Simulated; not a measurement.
NH3 on the 1x1 (11-20) surface of corundum (cut with top plane 3 O), one in a 1x1 cell, energies for each (36.4 Å²). Energies are against NH3(g), without zero-point or thermal terms; each row is named by its start (#2, #3: further inequivalent places of a kind).

Host crystal: corundum, with a band gap (PBE, scalar-relativistic without spin-orbit coupling).

The numbers are results of PBE with D3(BJ) dispersion (plane waves to 420 eV, PAW), not measurements.

Model: 34-atom slab, 6.6 Å thick at the start under the adsorbate (thin: gaps and levels are the slab's own), 4x3x1 mesh, Fermi-Dirac 0.01 eV, dipole correction, 13 atoms held, the rest relaxed; each run with such symmetry as its start has; no spin, no spin-orbit, no U.

A negative adsorption energy means that the adsorbate is more stable on the surface than in its reference. Starts that drift may end in the same place. Heights count from the host atoms within 0.3 Å of the top one.

```csv
starting site,E_ads (eV),height (Å),nearest host atom (Å),bonded to,change of the vacuum step (eV),lateral drift (Å)
top O,-1.22,1.23,Al 2.20,Al,-2.05,2.5
top O #2,-1.97,1.11,Al 1.97,Al,-2.05,2.6
top Al,-1.22,1.23,Al 2.21,Al,-2.05,1.3
```
